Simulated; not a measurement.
Starting structure for a constructed model of the (111) surface of fcc Au, p(2x2) layer of Bi, one a cell, on the site that continues the host's stacking (bottom of the slab: a bare face, its two planes held).

```xyz
25
Lattice="5.8792 0.0000 0.0000 -2.9396 5.0915 0.0000 0.0000 0.0000 30.5000" Properties=species:S:1:pos:R:3 pbc="T T T"
Au    -1.4698     4.2429     8.0370
Au     0.0000     1.6972     8.0370
Au     1.4698     4.2429     8.0370
Au     2.9396     1.6972     8.0370
Au     0.0000     3.3943    10.4372
Au     1.4698     0.8486    10.4372
Au     2.9396     3.3943    10.4372
Au     4.4094     0.8486    10.4372
Au     1.4698     2.5458    12.8374
Au     2.9396     0.0000    12.8374
Au    -1.4698     2.5458    12.8374
Au     0.0000     0.0000    12.8374
Au     2.9396     1.6972    15.2375
Au     1.4698     4.2429    15.2375
Au     0.0000     1.6972    15.2375
Au    -1.4698     4.2429    15.2375
Au     4.4094     0.8486    17.6377
Au     2.9396     3.3943    17.6377
Au     1.4698     0.8486    17.6377
Au     0.0000     3.3943    17.6377
Au     0.0000     0.0000    20.0379
Au    -1.4698     2.5458    20.0379
Au     2.9396     0.0000    20.0379
Au     1.4698     2.5458    20.0379
Bi    -1.4698     4.2429    22.4630
```

All values below come from PBE (plane waves to 420 eV, PAW).

Set-up: 25 atoms, 14.4 Å thick at the start; mesh 8x8x1; 0.1 eV smearing; dipole correction on; 8 atoms held, the rest relaxed; held to the start's symmetry, so lower structures may exist; no spin, no spin-orbit, no U. Held atoms (counted from 1): 1, 2, 3, 4, 5, 6, 7, 8.

Which atoms move most when this structure relaxes, how far, and what energy is gained?

the energy falls by 0.33 eV. It is one candidate, not shown to be the stable structure of the face. Moves over a fifth of the largest (Å, atoms counted from 1):

| atom | Δx | Δy | Δz |
|---|---|---|---|
| Bi25 | 0.00 | 0.00 | -0.29 |
| Au21 | -0.05 | 0.03 | 0.02 |
| Au22 | 0.00 | -0.06 | 0.02 |
| Au23 | 0.05 | 0.03 | 0.02 |

Path of the relaxation:

| step | E − E_final (eV) | largest force component (eV/Å) |
|---|---|---|
| 1 | 0.329 | 1.730 |
| 2 | 0.017 | 0.433 |
| 3 | 0.006 | 0.312 |
| 4 | 0.000 | 0.035 |
| 5 | 0.000 | 0.003 |
